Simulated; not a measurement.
Slab thickness and the (110) surface of zinc-blende GaAs: the same face, mesh and vacuum, all atoms relaxed in the 1x1 cell under the symmetry of the ideal cut; the surface layer buckles, with As moving outward and Ga inward, as on the real face.

Host crystal: zinc-blende GaAs, with a band gap (PBE, scalar-relativistic without spin-orbit coupling).

Method: PBE (plane waves to 420 eV, PAW).

```tsv
atoms	thickness (Å)	γ (J/m²)	work function, top face (eV)	rough cost
8	6.6	___	–	around 2.6 core-minutes (rough)
10	8.6	___	–	very roughly 3 core-minutes
12	10.6	0.56	–	around 4 core-minutes (rough)
14	12.7	0.56	–	roughly 12 core-minutes
16	14.7	0.56	–	around 6 core-minutes (rough)
18	16.7	0.56	–	very roughly 7 core-minutes
22	20.8	0.56	–	roughly 11 core-minutes
```

Question: Complete the blanks.

Answer: 
- 8, γ (J/m²): 0.55
- 10, γ (J/m²): 0.57
